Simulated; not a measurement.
Several settings converged on Te₂Rh (P-3m1, 3 atoms in the cell)

```
Te2Rh
1.0
    3.91795     0.00000     0.00000
   -1.95898     3.39305     0.00000
    0.00000     0.00000     5.48500
Te Rh
2 1
Direct
  0.33333   0.66667   0.24868
  0.66667   0.33333   0.75132
  0.00000   0.00000   0.00000
```

Base method: LDA (PW92), default PAW files made with PBE (plane waves).

Base settings: basis.ecutwfc = 420 eV; kpoints.mp_grid.grid = 10 10 6; hamiltonian.xc = lda; hamiltonian.pseudopotentials = {kind: paw} (the program's default PAW files); scf.occupations.method = gaussian; scf.occupations.width = 0.1 eV.

Core times come from one kind of shared machine, to one figure; runs under 30 s give none.

**Zone-centre phonons against the cutoff**

In this ladder: phonons.method = dfpt.

The mesh stays at the base's, so the ladder's end is converged at best in this setting alone.

Frequencies are those of the unrelaxed cell, without the LO-TO term of polar crystals.

Only quantities that move along the ladder and can be compared are tabulated.

| basis.ecutwfc | highest zone-centre frequency (cm⁻¹) | lowest optical frequency (cm⁻¹) | core time / last (rough) |
|---|---|---|---|
| 210 eV | 177.3 | 133.1 | 0.2 |
| 250 eV | 167.0 | 95.2 | 0.3 |
| 295 eV | 186.3 | 108.9 | 0.3 |
| 355 eV | 186.6 | 108.8 | 0.5 |
| 420 eV | 186.5 | 108.7 | 0.6 |
| 630 eV | 186.6 | 108.7 | 1 |

Coarsest basis.ecutwfc that holds the lowest optical frequency within 5 cm⁻¹ of the last step, with all finer ones: 295 eV, at about 0.3 of the last step's time; the step before is off by 13 cm⁻¹.

Coarsest basis.ecutwfc that holds the highest zone-centre frequency within 5 cm⁻¹ of the last step, with all finer ones: 295 eV, at about 0.3 of the last step's time; the step before is off by 20 cm⁻¹.

**Zone-centre phonons against the mesh**

In this ladder: phonons.method = dfpt.

Frequencies are those of the unrelaxed cell, without the LO-TO term of polar crystals.

Only quantities that move along the ladder and can be compared are tabulated.

```tsv
kpoints.mp_grid.grid	highest zone-centre frequency (cm⁻¹)	lowest optical frequency (cm⁻¹)	core time / last (rough)
3 3 2	172.8	110.0	–
4 4 3	180.8	111.2	–
5 5 3	187.7	118.7	–
6 6 4	185.6	110.9	0.06
8 8 5	186.1	117.0	0.1
12 12 7	186.2	112.2	0.3
14 14 9	186.8	114.3	1
```

Coarsest kpoints.mp_grid.grid that holds the lowest optical frequency within 2 cm⁻¹: not settled: the last two steps still differ by 2.2 cm⁻¹, over half the tolerance, so the ladder does not show it.

Coarsest kpoints.mp_grid.grid that holds the highest zone-centre frequency within 10 cm⁻¹ of the last step, with all finer ones: 4 4 3; the step before is off by 14 cm⁻¹.

**The force threshold of a relaxation**

On Te₂Rh (P3m1, 3 atoms in the cell): one atom moved by 0.15 angstrom.

In this ladder: relax = atoms.

The mesh stays at the base's, so the ladder's end is converged at best in this setting alone.

Only quantities that move along the ladder and can be compared are tabulated.

```tsv
relax.f_tol	free energy less the last step's (meV/atom)	largest force left (eV/Å)	relaxation steps	core time / last (rough)
0.2 eV/Å	0.21	0.0890	4	0.7
0.1 eV/Å	0.21	0.0890	4	0.7
0.05 eV/Å	0.00	0.0015	4	0.7
0.03 eV/Å	0.00	0.0017	4	0.7
0.02 eV/Å	0.00	0.0018	5	0.9
0.01 eV/Å	0.00	0.0020	5	0.8
0.005 eV/Å	0.00	0.0021	5	0.8
0.001 eV/Å	0.00	0.0002	6	1
```

Coarsest relax.f_tol that holds the largest force left within 0.005 eV/Å of the last step, with all finer ones: 0.05 eV/Å; the step before is off by 0.089 eV/Å.

Coarsest relax.f_tol that holds the free energy within 0.1 meV/atom of the last step, with all finer ones: 0.05 eV/Å; the step before is off by 0.21 meV/atom.

Two neighbours can agree and both be off: 0.2 eV/Å and 0.1 eV/Å differ by 0.00 meV/atom in the free energy, yet lie about 0.21 meV/atom from the last step.

On the base run: the starting cell comes from a database of computed structures (which also holds hypothetical and non-ambient phases and stackings), without a prior relaxation at this level. Its lattice was rescaled by up to half a per cent. Spin polarisation is off; with an odd number of electrons in the cell that forces a metal, and a magnetic state may lie lower. In the base run, with a pressure of about -4 GPa the cell is away from its equilibrium volume at this level.

Keys are those of the program.
